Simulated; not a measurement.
HCl on the (101) surface of alpha cristobalite (a metastable polymorph) (every outer O closed by H; a constructed slab, bottom: O), one in a cell of 44 Å², energies for each. Energies are against HCl(g), without zero-point or thermal terms; each row is named by its start (#2, #3: further inequivalent places of a kind).

Host crystal: alpha cristobalite, with a band gap (PBE, scalar-relativistic without spin-orbit coupling).

All values below come from PBE with D3(BJ) dispersion (plane waves to 420 eV, PAW).

Set-up: 32 atoms, 9.2 Å thick at the start with caps and adatoms under the adsorbate (thin: gaps and levels are the slab's own); mesh 4x3x1; 0.01 eV smearing; dipole correction on; 15 atoms held, the rest relaxed; each run with such symmetry as its start has; no spin, no spin-orbit, no U.

A negative adsorption energy means that the adsorbate is more stable on the surface than in its reference. Starts that drift may end in the same place. Heights count from the host atoms within 0.3 Å of the top one. Height, nearest host atom, bonding and drift are those of the Cl atom; in the structure reached from top H, the molecule's own H lies closer to the surface and is hydrogen-bonded to a hydroxyl O.

```
starting site  E_ads (eV)  height (Å)  nearest host atom (Å)                     bonded to  change of the vacuum step (eV)  lateral drift (Å)
-------------  ----------  ----------  ---------------------  ----------------------------  ------------------------------  -----------------
top H               -0.50        1.49                 H 2.17  none within bonding distance                            0.78                1.7
top H #2            -0.32        1.54                 H 2.53  none within bonding distance                            0.67                1.9
top O               -0.50        1.49                 H 2.18  none within bonding distance                            0.79                2.1
```
